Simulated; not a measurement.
GaSb: alloy series

Base system: GaSb in the zinc blende structure (space group F-43m, No. 216; a = 6.1324 Å).

The other end (x = 1) is ZnSb in the zinc blende structure (space group F-43m, No. 216; a hypothetical phase, not in the database extracts checked): 27.61 Å³/atom, gap zero; this end may not be an ambient phase.

Zn replaces a fraction x of Ga; each row is one arrangement (x, atoms in the cell, starting space group or random), fully relaxed.

All numbers come from r2SCAN (PAW, without spin-orbit coupling).

```csv
Zn fraction x,volume per atom (Å³/atom)
0,28.828
"0.25 (I-42m, 8 atoms)",28.477
"0.25 (P-4m2, 8 atoms)",28.525
"0.25 (Amm2, 8 atoms)",28.482
"0.5 (P-4m2, 8 atoms)",28.181
"0.5 (R3m, 4 atoms)",28.183
"0.5 (P-4m2, 4 atoms)",28.155
"0.667 (P3m1, 6 atoms)",?
1,27.605
```

Question: Fit V(x) = (1 − x) V(0) + x V(1) − b x(1 − x) with the ends held (b = 0 is Vegard's rule) to the rows shown and predict the withheld row.

Answer: Least squares on the printed values gives b = 0.16 Å³/atom, against 28.012 Å³/atom from the straight line alone (largest residual 0.034 Å³/atom); this predicts 27.976 Å³/atom, and the run gives 27.988 Å³/atom, 0.012 higher.

These are small ordered cells, not random alloys; other orderings at the same x differ. With Sb present, leaving out spin-orbit coupling can change the band edges. Stability against distortions was not tested. All final runs are without spin polarisation. An odd electron count without spin: ZnGa3Sb4, ZnSb and ZnGaSb2.
